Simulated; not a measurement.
The parent structure is SrTe in the rock salt structure (space group Fm-3m, No. 225; a = 6.6067 Å). Axes: x, y, z lie along the cube axes.

All numbers come from Kohn–Sham DFT with the PBEsol functional, run with PAW and 420 eV plane waves, no spin-orbit coupling.

It is then changed as follows: uniaxial strain ε_zz = +1.00 %, all other strain components held at zero, atoms relaxed at fixed cell.

Predict the stress tensor and what it implies for the stiffness.

Stress of the strained cell less that of the base (GPa, compression positive):
```
  -0.10    0.00    0.00
   0.00   -0.10    0.00
   0.00    0.00   -0.81
```

Then −Δσ_ii/ε with ε = 0.0100 gives relaxed-ion elastic constants: C33 ≈ 81 GPa.

No phonon test of stability was made.
